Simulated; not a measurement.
The reference is ZnInGaO4 (space group R3m, No. 160; a = 3.356 Å, c = 26.111 Å (hexagonal axes)), an ordered model with Ga and Zn on separate sites; in the real crystal (R-3m) they share one site at random.

Structures relaxed with PBE (PAW, scalar-relativistic without spin-orbit coupling).

Base:

Simulated powder pattern, Co Kα, λ = 1.79026 Å (kinematic, ideal powder, no thermal factors, no anomalous dispersion; the 8 strongest lines at most, above 2 %, up to 2θ = 90°):

| 2θ (°) | I/Imax (%) | hkl |
|---|---|---|
| 35.94 | 66 | (009) |
| 36.10 | 87 | (101) |
| 39.40 | 100 | (104) |
| 41.28 | 85 | (015) |
| 54.88 | 47 | (1 0 10) |
| 64.48 | 62 | (110) |
| 69.54 | 41 | (0 1 14) |
| 76.08 | 46 | (119) |

The change: Cr takes the place of In on all its sites, then cell and atoms are relaxed.

How do the reflections move or split?


Simulated powder pattern, Co Kα, λ = 1.79026 Å (kinematic, ideal powder, no thermal factors, no anomalous dispersion; the 8 strongest lines at most, above 2 %, up to 2θ = 90°):

```
2θ (°)  d (Å)  I/Imax (%)       hkl
------  -----  ----------  --------
36.34   2.870          93     (009)
37.80   2.763          58     (101)
38.47   2.717          73     (012)
41.05   2.553         100     (104)
42.90   2.448          65     (015)
67.81   1.605          73     (110)
71.22   1.537          38  (0 1 14)
79.45   1.401          56     (119)
```

The indices refer to each structure's own conventional cell; one index is shown for lines that coincide.

Stability against distortions was not tested. As relaxed here, ZnCrGaO4 is a hypothetical phase, not in the database extracts checked. No Hubbard U is applied and the magnetic state is the run's own (ZnCrGaO4 ferromagnetic); other magnetic orders, which need larger cells, were not tried and can change the gap.
